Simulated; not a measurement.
Cell and atoms of amorphous In9Ga9Zn9O36H2: The frame is taken from the quench, at a set temperature of 300 K (mean kinetic temperature of the stretch 387 K), run with the CHGNet potential and a short-range wall. O atoms were pushed apart under 1.9 Å during the dynamics, to hinder bonds among them. The volume is set by the preparation, not predicted. It is a model cell: composition and starting density were chosen by hand, and all elements were melted together. Formal charges leave 2 electrons over. The stretch lasted under a few ps.

```
Ga9In9Zn9H2O36
1.0
    9.30303     0.00000     0.00000
    0.00000     9.30303     0.00000
    0.00000     0.00000     9.30303
In Ga Zn O H
9 9 9 36 2
Cartesian
  6.00269   8.00654   1.27318
  7.78530   0.63905   6.45487
  9.21018   0.66662   0.24487
  2.24803   3.90778   1.35560
  7.64914   5.25056   5.78032
  5.09236   5.21349   8.40942
  8.43358   7.33337   8.11208
  4.95917   8.60468   7.46379
  5.40929   4.67494   2.62421
  2.77734   2.24155   3.96664
  0.45325   2.98306   5.64352
  1.78325   0.02319   6.11130
  4.26196   5.98964   5.28345
  1.79530   6.11256   6.79730
  8.37414   7.94850   4.21154
  6.07615   2.86932   4.92514
  8.26302   3.00184   2.01045
  3.57930   0.53123   1.47556
  5.33464   9.11364   4.21136
  1.36598   5.34025   4.01506
  8.57235   4.05069   8.71882
  5.84186   2.20365   9.06930
  3.43906   2.33036   7.14776
  1.03780   0.16535   2.91165
  2.88179   7.73362   3.76984
  8.43615   6.22410   1.78298
  2.52298   7.57172   9.20519
  1.19330   6.39402   8.51796
  3.06961   0.31261   7.53137
  2.01284   8.98179   1.02792
  0.19198   6.71149   3.29612
  0.19228   0.05817   7.62218
  9.19978   0.20402   4.92354
  9.10548   1.41818   2.21286
  4.51562   2.85221   3.87685
  4.05855   4.68724   0.87965
  6.52741   5.93210   1.38399
  6.84218   8.26306   3.30785
  2.50017   0.34663   4.24658
  0.09967   4.40801   1.26301
  2.61813   2.05474   2.18585
  1.19457   3.38342   3.76237
  6.98143   3.39871   3.23736
  5.10401   3.17746   7.60706
  5.71898   4.94636   4.86059
  2.29825   3.27872   8.67315
  7.40102   5.42931   7.96767
  4.42958   7.23775   8.94941
  1.95432   7.53511   5.65018
  5.79466   1.16031   5.61574
  2.07017   2.11054   5.86794
  3.27954   5.81538   3.66401
  8.39209   8.05487   0.80320
  7.53389   2.52664   0.32348
  6.89300   8.99418   8.14559
  0.49086   4.96303   5.87182
  4.86322   7.70493   5.51511
  7.76310   3.08926   5.80066
  7.98544   7.29511   5.93474
  5.11139   0.56763   0.55730
  0.08083   2.71187   7.56237
  3.47394   5.27805   6.77879
  4.34658   8.49028   2.59833
  2.63219   4.09967   8.25310
  1.00742   2.78725   7.96568
```

The numbers are results of PBE, scalar-relativistic without spin-orbit coupling (plane waves to 420 eV, PAW), not measurements. Sampling: the zone centre alone; Fermi-Dirac width 0.02 eV; no spin polarisation.

### Question
What static pressure (without the ions' kinetic part) does the frame have on this sampling and cutoff?

### Answer
55.6 kbar

### Question
Which atoms bear the largest forces, and how large is the r.m.s. force component?

### Answer
O41 (3.18 eV/Å along [0.28, -0.42, -0.86]), Ga10 (2.00 eV/Å along [0.04, 0.26, 0.97]), Ga11 (1.54 eV/Å along [-0.48, 0.84, -0.27]), In8 (1.53 eV/Å along [-0.48, 0.65, -0.59]), O30 (1.49 eV/Å along [-0.95, 0.10, 0.31]), O54 (1.47 eV/Å along [0.95, 0.18, 0.25]), O36 (1.42 eV/Å along [0.64, -0.03, 0.77]), O60 (1.40 eV/Å along [0.36, 0.68, -0.64]). The r.m.s. component is 0.57 eV/Å.
